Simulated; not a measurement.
Results of G0W0@PBEsol+SOC (hard PAW, contour deformation, complete-basis limit, spin–orbit shift from PBEsol) for antifluorite Li2Se.

Settings: largest k mesh 8×8×8 (not extrapolated in the mesh).

The cell has the measured lattice: a = 6.0050 Å, b = 6.0050 Å, c = 6.0050 Å, α = 90.00°, β = 90.00°, γ = 90.00°.

Question: Give the computed band gap.

Answer: 
band gap: 4.46 eV

Note: spin–orbit coupling enters as the shift of the gap found with a semilocal functional; cell and atoms aren't relaxed at this level.

Computed values are for the static lattice.

Computing time: around 2.1 core-hours (rough).

The program is a code for electronic structure.
